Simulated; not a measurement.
## Convergence study of the k-point mesh at a smearing width of 0.05 eV for NiSi2 (I4mm, 3 atoms in the cell)

```xyz
3
Lattice="0.0000 2.6969 2.6969 2.6969 0.0000 2.6969 2.6969 2.6969 0.0000" Properties=species:S:1:pos:R:3 pbc="T T T"
Si     1.3484     1.3484     1.3484
Si     4.0453     4.0453     4.0453
Ni     0.0000     0.0000     0.0500
```

Method: PBE (plane waves, PAW).

Base settings: basis.ecutwfc = 30.9 Ry; kpoints.mp_grid.grid = 11 11 11; hamiltonian.xc = pbe; hamiltonian.pseudopotentials = {kind: paw} (the program's default PAW files); scf.occupations.method = gaussian; scf.occupations.width = 0.0073 Ry.

In this ladder: scf.occupations.width = 0.0037 Ry.

The second cell is the first with its lattice scaled by 0.98.

Only quantities that move along the ladder and can be compared are tabulated.

The count of work is k-points × plane waves × bands × iterations; it is no time. 

The starting cell has typed, rounded lattice constants, without a prior relaxation at this level. Its lattice was rescaled by up to half a per cent. One atom was moved a little off its site on purpose. Spin polarisation is off. In the base run, with a pressure of about 5 GPa the cell is away from its equilibrium volume at this level. The program's pressure includes its estimate of the finite-basis (Pulay) stress.

| kpoints.mp_grid.grid | free energy less the last step's (meV/atom) | energy of the compressed cell less the first (meV/atom) | pressure (GPa) | largest difference of a force vector from the last step's (eV/Å) | count of work / last |
|---|---|---|---|---|---|
| 4 4 4 | 40.09 | 50.66 | 5.71 | 0.003 | 0.0094 |
| 5 5 5 | 15.11 | 52.51 | 5.24 | 0.018 | 0.015 |
| 6 6 6 | 2.25 | 51.69 | 5.17 | 0.000 | 0.022 |
| 7 7 7 | -4.78 | 48.05 | 4.39 | 0.005 | 0.029 |
| 8 8 8 | 1.47 | 45.28 | 4.09 | 0.009 | 0.043 |
| 10 10 10 | -0.11 | 49.41 | 4.69 | 0.004 | 0.074 |
| 12 12 12 | 0.73 | 47.10 | 4.42 | 0.004 | 0.14 |
| 14 14 14 | 0.18 | 48.55 | 4.70 | 0.002 | 0.18 |
| 17 17 17 | 0.10 | 48.61 | 4.70 | 0.002 | 0.34 |
| 21 21 21 | 0.22 | 48.18 | 4.61 | 0.002 | 0.61 |
| 25 25 25 | 0.00 | 48.35 | 4.58 | 0.000 | 1.0 |

Coarsest kpoints.mp_grid.grid that holds the energy of the compressed cell less the first within 0.5 meV/atom of the last step, with all finer ones: 14 14 14, at 0.18 of the last step's count of work; the step before is off by 1.3 meV/atom.

Coarsest kpoints.mp_grid.grid that holds the pressure within 0.05 GPa of the last step, with all finer ones: 21 21 21; the step before is off by 0.11 GPa.

Coarsest kpoints.mp_grid.grid that holds the forces within 0.01 eV/Å of the last step, with all finer ones: 6 6 6, at 0.022 of the last step's count of work; the step before is off by 0.018 eV/Å.

Keys are those of the program.
